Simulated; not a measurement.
```xyz
6
Lattice="4.0539 0.0000 0.0000 0.0000 5.7330 0.0000 0.0000 0.0000 19.0539" Properties=species:S:1:pos:R:3 pbc="T T T"
Se     3.0404     2.8421     7.3569
Zn     1.0135     1.6637     7.9226
Se     5.0673     5.5540     9.5269
Zn     3.0404     4.0666     9.5269
Se     7.0942     8.5752    11.6969
Zn     5.0673     7.3967    11.1312
```

No spin polarisation.

Calculations: PBE (PAW, spin-orbit coupling left out), earlier PAW set. Γ-centred 8×6×1 mesh, Fermi–Dirac width 0.05 eV. The cell is a slab with vacuum along z.

Question: Predict the valence-band top at Γ, band gap and gap character.

Answer: 
* **Valence-band top at Γ (three highest levels, from the VBM)**: 0.00, -0.54, -0.61 eV
* **Band gap**: 1.91 eV
* **Gap character**: direct at Γ

Whether these cells are dynamically stable was not tested. The cell was made from ZnSe in the zinc blende structure (space group F-43m, No. 216) by this change: a free-standing slab of 3 layers (6 atoms, 2 a layer) is cut normal to [110], with 15 Å of vacuum and the in-plane cell held at bulk.
